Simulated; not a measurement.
Take an 18-atom supercell of GeO2 (space group P3_121, No. 152; a = 4.9907 Å, c = 5.6919 Å) at its relaxed geometry as the base.

All numbers come from an electronic-structure code, PBEsol, PAW, cutoff 420 eV, scalar-relativistic without spin-orbit coupling.

One neutral defect a cell, atoms relaxed at fixed cell.

One change was made to it. Results:

The pressure goes from zero to 2.0 GPa; the gap of the supercell changes from 3.36 eV to zero; the total moment of the cell amounts to 0.1 μB; the largest displacement of a host atom from its site in the perfect cell is 0.36 Å.

Question: Which change produced these results?
A) Si on a Ge site
B) H interstitial (started 2.00 Å from the nearest host atom)
C) Zn on a Ge site

Answer: B, H interstitial (started 2.00 Å from the nearest host atom). For comparison, the pressure in the other runs: Si on a Ge site gives -0.5 GPa; Zn on a Ge site gives -0.4 GPa.

Other magnetic orders, which the real material may have, were not ruled out. In so small a cell the defect repeats every few ångströms: this is an ordered compound, not a dilute defect. A case with no gap was solved on a k-mesh chosen for an insulator, which is coarse for it. Starting moments died away, wholly or in part, for H interstitial (started 2.00 Å from the nearest host atom) and Si on a Ge site; another magnetic solution may exist. Gaps under 0.05 eV, about the width of the smearing, are given as zero.
